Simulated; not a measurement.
FeHO2, element substitutions

The parent structure is FeHO2 (space group Pmn2_1, No. 31; a = 2.774 Å, b = 4.205 Å, c = 4.686 Å; ferromagnetic and low-spin, with about 0.8 μB on each Fe; a cell from a computed database, its experimental status unchecked).

Each row replaces one element on all its sites; cell and atoms are relaxed.

All numbers come from PBEsol, PAW, 420 eV (scalar-relativistic without spin-orbit coupling).

```json
[
 {"variant": "base", "space group": "Pmn2_1 (No. 31)", "volume per atom": "6.83 Å³"},
 {"variant": "Fe → Hg", "space group": "Pmn2_1 (No. 31)", "volume per atom": "10.82 Å³"},
 {"variant": "Fe → B", "space group": "Pmn2_1 (No. 31)", "volume per atom": "6.45 Å³"},
 {"variant": "O → F", "space group": "?", "volume per atom": "?"}
]
```

Complete the table.


- O → F, space group: Pnnm (No. 58)
- O → F, volume per atom: 9.66 Å³

No phonon test of stability was made. As relaxed here, HgHO2, BHO2 and FeHF2 are hypothetical phases, not in the database extracts checked. No Hubbard U is applied and the magnetic state is the run's own (FeHO2 ferromagnetic; FeHF2 ferromagnetic); the two Fe atoms in the cell could also order antiferromagnetically, but both were started with parallel moments, so volumes and moments can be off. Real FeHO2 of this structure type (ε-FeOOH) is high-spin and antiferromagnetic at ambient pressure, so the low-spin base volume is too small for it. FeHO2 fell to low spin on relaxing and shrank from 8.65 Å³ per atom in the starting cell, while FeHF2 kept about 2.9 μB on each Fe, so their volumes also differ by spin state. Spin-polarised in the final run: base and FeHF2; the other runs are not. BHO2 and FeHF2 changed shape or symmetry markedly on relaxing and may have left the parent's structure type.
